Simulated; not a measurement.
Cubic perovskite PbTiO₃ (cubic high-temperature phase) was calculated with PBE (plane waves, PAW).

Settings: plane-wave cutoff 520 eV, 8×8×8 k mesh, Fermi–Dirac smearing 0.01 eV, no spin polarisation, scalar-relativistic PAW data made under PBE.

Cell (relaxed at this level):

```yaml
crystal:
  lattice:
    - [3.96653, 0.00000, 0.00000]
    - [0.00000, 3.96653, 0.00000]
    - [0.00000, 0.00000, 3.96653]
  atoms:
    - { symbol: Ti, position: [0.50000, 0.50000, 0.50000] }
    - { symbol: Pb, position: [0.00000, 0.00000, 0.00000] }
    - { symbol: O, position: [0.50000, 0.00000, 0.50000] }
    - { symbol: O, position: [0.00000, 0.50000, 0.50000] }
    - { symbol: O, position: [0.50000, 0.50000, 0.00000] }
```

Problem. Estimate the pressure derivative B′ of the bulk modulus, band gap, smallest direct gap on the k points sampled, bulk modulus B0 and direct gap at Γ that the calculation returns.

Solution. 
* **pressure derivative B′ of the bulk modulus**: 4.5
* **band gap**: 1.66 eV
* **smallest direct gap on the k points sampled**: 1.66 eV
* **bulk modulus B0**: 173 GPa
* **direct gap at Γ**: 2.60 eV

Note: the relaxation could not lower the start's symmetry, so the cell can be a saddle point above a distorted one.

Spin–orbit coupling is not included; with these elements it can move the gap by several tenths of an eV or more.

The computed numbers hold no vibrational or temperature effects.

Computing time: roughly 50 core-seconds.
